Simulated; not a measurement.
The reference is CsPbBr3 in the cubic perovskite structure (space group Pm-3m, No. 221; a = 5.872 Å).

Perturbation: cell and atoms relaxed at a pressure of 1.8 GPa.

Levels (PAW): PBEsol (420 eV, spin-orbit coupling left out); r2SCAN (500 eV, no spin-orbit coupling); HSE06 (420 eV, no SOC).

One geometry, relaxed with PBEsol, under each level:

| level | band gap | lowest conduction level above the VBM at special points | pressure |
|---|---|---|---|
| PBEsol | 1.11 eV | R 1.11 eV; M 1.75 eV; X 2.32 eV; Γ 2.49 eV | 1.80 GPa |
| r2SCAN | 1.55 eV | R 1.55 eV; M 2.17 eV; X 2.73 eV; Γ 3.06 eV | 2.81 GPa |
| HSE06 | ___ | ___ | – |

Give the withheld HSE06 results.


- HSE06, band gap: 1.74 eV
- HSE06, lowest conduction level above the VBM at special points: R 1.74 eV; M 2.39 eV; X 2.98 eV; Γ 3.24 eV

Single points use the geometry relaxed with PBEsol. Their cutoffs differ, which shifts pressures a little. HSE06 gaps are upper bounds (no full band path). Spin-orbit coupling, missing from the scalar runs, can matter with Pb. Load acts through the strain it causes; cell and atoms are relaxed under it. Stability against distortions was not tested. Many cubic perovskites are stable only at high temperature; tilts and polar distortions were not tested. This is not the structure that CsPbBr3 has at room temperature and ambient pressure.
